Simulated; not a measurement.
Consider Rb vacancy in RbBr (Fm-3m), charge state -1. Computed with PBE, PAW (plane waves to 420 eV).

Settings: 64 host sites, the relaxed PBE lattice, the Γ point alone, smearing 0.01 eV, spin-restricted, no image-charge correction. Static, classical nuclei. The charge state is imposed; whether it is stable for some Fermi level was not computed. Forms of the defect that were not tried may lie lower.

Barriers: single points on a 2×2×2 k-point mesh shifted by half a step at the bands' geometries.

The only route run: a nearby Rb atom hops onto the vacant site; the atom moves 4.74 Å along (0.00, -0.48, -0.48) of the unit cell; the moving atom starts with neighbours 2 Br at 3.44, 2 Br at 3.52, 2 Br at 3.58 Å and ends with 2 Br at 3.44, 2 Br at 3.52, 2 Br at 3.58 Å. Its barrier is 0.60 eV. The saddle point's order was not checked, and it lies on a symmetry element of the cell, where a band can be held. The defect has 12 equivalent sites to jump to, 4.96 Å away. Attempt frequency: take 10 THz as a typical guess.

Problem. Estimate the defect's diffusion coefficient at 800 K, how far it wanders in 1 h, and how much an error of 0.1 eV in the barrier would matter.

Solution. kT = 0.0689 eV, so each jump happens at Γ = ν exp(−E/kT) = 1.0e13 × exp(−8.70) ≈ 1.7e+09 s⁻¹. For uncorrelated jumps in a cubic host D = z λ² Γ / 6 = 12 × (4.96e-8 cm)² × 1.7e+09 / 6 ≈ 8.4e-06 cm²/s. The root-mean-square distance is √(6Dt) ≈ 0.4 cm. An error of 0.1 eV changes D by a factor exp(0.1/kT) ≈ 4.3, and the distance by its square root. This is the isolated defect's own diffusivity; trapping, its concentration and zero-point motion are left out.
